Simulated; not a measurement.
Starting structure for SiH3 on the 1x1 (110) surface of bcc Mo, one in a 2x2 cell, started at the site 'bridge Mo-Mo (span 2.7 Å)'.

```xyz
20
Lattice="5.4747 0.0000 0.0000 -1.8249 5.1616 0.0000 0.0000 0.0000 26.0000" Properties=species:S:1:pos:R:3 pbc="T T T"
Mo     0.9124     1.2904     9.7315
Mo     0.0000     3.8712     9.7315
Mo     3.6498     1.2904     9.7315
Mo     2.7373     3.8712     9.7315
Mo     0.0000     0.0000    11.8730
Mo    -0.9124     2.5808    11.8730
Mo     2.7373     0.0000    11.8730
Mo     1.8249     2.5808    11.8730
Mo     0.9124     1.2904    14.1270
Mo     0.0000     3.8712    14.1270
Mo     3.6498     1.2904    14.1270
Mo     2.7373     3.8712    14.1270
Mo     0.0000     0.0000    16.2685
Mo    -0.9124     2.5808    16.2685
Mo     2.7373     0.0000    16.2685
Mo     1.8249     2.5808    16.2685
Si    -0.4562     1.2904    18.5885
H      0.9438     1.2904    19.0885
H     -1.1562     2.5028    19.0885
H     -1.1562     0.0780    19.0885
```

Calculation: PBE (plane waves to 420 eV, PAW).

Set-up: 20 atoms, 6.5 Å thick at the start under the adsorbate (thin: gaps and levels are the slab's own); mesh 6x6x1; 0.1 eV smearing; dipole correction on; 8 atoms held, the rest relaxed; no symmetry held; no spin, no spin-orbit, no U, no dispersion correction. Held atoms (counted from 1): 1, 2, 3, 4, 5, 6, 7, 8.

Which atoms move most when this structure relaxes, how far, and what energy is gained?

the energy falls by 1.47 eV. At the end it is bonded to 3 Mo. In PBE it is, or lies within 0.03 eV of, the lowest of the starts that converged. Moves over a fifth of the largest (Å, atoms counted from 1):

```json
[
 {"atom": "H18", "Δx": "-2.43", "Δy": "-0.24", "Δz": "0.62"},
 {"atom": "H20", "Δx": "-1.87", "Δy": "0.24", "Δz": "-0.98"},
 {"atom": "Si17", "Δx": "-1.00", "Δy": "-0.26", "Δz": "-0.38"},
 {"atom": "H19", "Δx": "-0.16", "Δy": "0.24", "Δz": "-0.98"}
]
```

Path of the relaxation:

```csv
step,E − E_final (eV),largest force component (eV/Å)
1,1.470,0.656
5,0.925,0.385
8,0.784,0.108
12,0.732,0.132
16,0.535,0.172
20,0.128,0.315
23,0.008,0.121
27,0.000,0.008
```
